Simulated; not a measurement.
Defect: Ta vacancy in epsilon TaN, neutral cell. Calculation: PBE, PAW (plane waves to 420 eV).

Cell of 72 host sites held at the relaxed PBE lattice; a 2×2×3 k-point mesh shifted by half a step along c; Fermi-Dirac width 0.10 eV, spin-restricted; finite-size errors left in. Energies are static. Spin-orbit coupling is left out. Forms of the defect that were not tried may lie lower. The start lies 0.69 eV above the lowest site run (PBE).

Barriers: single points on a 4×4×4 k-point mesh shifted by half a step along c at the bands' geometries (they differ from the bands' own by up to 0.07 eV, and are uncertain by about as much).

The step: a nearby Ta atom hops onto the vacant site. Atoms about the jump, Cartesian Å from the middle of the jump, before and after:

```json
[
 {"atom": "Ta1", "x0": "0.00", "y0": "-1.49", "z0": "0.72", "x1": "0.00", "y1": "1.49", "z1": "-0.72"},
 {"atom": "N2", "x0": "-1.02", "y0": "-0.28", "z0": "-0.72", "x1": "-1.05", "y1": "-0.23", "z1": "-0.76"},
 {"atom": "N3", "x0": "1.60", "y0": "-1.22", "z0": "-0.72", "x1": "1.65", "y1": "-1.21", "z1": "-0.76"},
 {"atom": "N4", "x0": "-1.00", "y0": "-0.25", "z0": "2.19", "x1": "-1.05", "y1": "-0.23", "z1": "2.26"},
 {"atom": "N5", "x0": "2.10", "y0": "1.52", "z0": "-0.72", "x1": "2.05", "y1": "1.50", "z1": "-0.71"},
 {"atom": "Ta6", "x0": "2.63", "y0": "0.03", "z0": "0.72", "x1": "2.59", "y1": "-0.06", "z1": "0.75"},
 {"atom": "Ta7", "x0": "0.02", "y0": "1.52", "z0": "2.26", "x1": "0.00", "y1": "1.49", "z1": "2.21"},
 {"atom": "N8", "x0": "1.60", "y0": "-1.23", "z0": "2.21", "x1": "1.65", "y1": "-1.21", "z1": "2.26"},
 {"atom": "Ta9", "x0": "-2.58", "y0": "0.00", "z0": "0.72", "x1": "-2.52", "y1": "0.00", "z1": "0.75"},
 {"atom": "Ta10", "x0": "0.00", "y0": "-1.49", "z0": "-2.16", "x1": "0.02", "y1": "-1.50", "z1": "-2.10"},
 {"atom": "N11", "x0": "2.06", "y0": "1.52", "z0": "2.19", "x1": "2.05", "y1": "1.50", "z1": "2.20"},
 {"atom": "Ta12", "x0": "2.63", "y0": "0.03", "z0": "-2.16", "x1": "2.65", "y1": "0.00", "z1": "-2.18"},
 {"atom": "N13", "x0": "-0.55", "y0": "-3.03", "z0": "-0.72", "x1": "-0.54", "y1": "-3.06", "z1": "-0.76"}
]
```

Where do these atoms stand at the saddle point, and how high is it?


| atom | x | y | z |
|---|---|---|---|
| Ta1 | 0.27 | 0.10 | 0.26 |
| N2 | -1.17 | -0.26 | -0.91 |
| N3 | 1.61 | -1.21 | -0.70 |
| N4 | -0.95 | -0.17 | 2.09 |
| N5 | 1.95 | 1.38 | -0.59 |
| Ta6 | 2.87 | -0.05 | 0.77 |
| Ta7 | 0.01 | 1.64 | 2.45 |
| N8 | 1.65 | -1.17 | 2.18 |
| Ta9 | -2.62 | 0.01 | 0.69 |
| Ta10 | -0.02 | -1.57 | -2.19 |
| N11 | 2.07 | 1.50 | 2.23 |
| Ta12 | 2.64 | -0.01 | -2.16 |
| N13 | -0.58 | -3.07 | -0.78 |
It lies 4.56 eV above the start and 5.25 eV above the end. The saddle point's order was not checked.
